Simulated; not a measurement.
Relaxation of the outer planes of the (10-11) surface of hexagonal (lonsdaleite) Ge in its 1x1 cell, outermost plane spacing 0.52 Å in the ideal cut (one of several cuts of this face).

All values below come from PBE (plane waves to 420 eV, PAW).

Model: 16-atom slab, 11.0 Å thick at the start, 7x4x1 mesh, Fermi-Dirac 0.025 eV, dipole correction, all atoms relaxed; held to the part of the start's symmetry that mesh and held atoms allow; no spin (no spin-polarised run to compare, though such a face may carry moments), no spin-orbit, no U. The slab shows no gap on its mesh.

| plane | atoms | bulk spacing to the next (Å) | relaxed spacing (Å) | change (%) | rumpling (Å) |
|---|---|---|---|---|---|
| 1 | Ge | 0.519 | 1.443 | 178.2 | 0.00 |
| 2 | Ge | 0.647 | -0.023 | -103.6 | 0.00 |
